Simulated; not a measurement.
## Co7W6 (space group R-3m, No. 166; the μ phase of the Co–W system; weakly ferromagnetic in this run)

```xyz
13
Lattice="2.3486 1.3560 8.4318 -2.3486 1.3560 8.4318 0.0000 -2.7119 8.4318" Properties=species:S:1:pos:R:3 pbc="T T T"
Co    -1.1734     0.6775     6.4932
Co     1.1734    -0.6775    18.8023
Co     0.0000    -1.3549     6.4932
Co     0.0000     1.3549    18.8023
Co     1.1734     0.6775     6.4932
Co    -1.1734    -0.6775    18.8023
Co     0.0000     0.0000     0.0000
W      0.0000     0.0000    21.1032
W      0.0000     0.0000     4.1923
W      0.0000     0.0000    16.5279
W      0.0000     0.0000     8.7676
W      0.0000     0.0000    11.3891
W      0.0000     0.0000    13.9064
```

Level of theory: Kohn–Sham DFT with the PBEsol functional, run with PAW and 420 eV plane waves, scalar-relativistic without spin-orbit coupling. Γ-centred 9×9×9 mesh, Fermi–Dirac width 0.05 eV.

```json
{
 "volume_per_atom": "12.39 Å³",
 "density": "15.62 g/cm³",
 "band_gap": "zero",
 "magnetic_state": "ferromagnetic",
 "total_energy": "-7476.265 eV/atom (σ→0; compares only within this code and set-up)"
}
```

The magnetic state is the one reached from the starting moments; the real material's order can differ, and small cells can't hold many antiferromagnetic ones. Whether these cells are dynamically stable was not tested. The starting moments of 3 μB on Co fell to a total of only about 1.5 μB per cell.
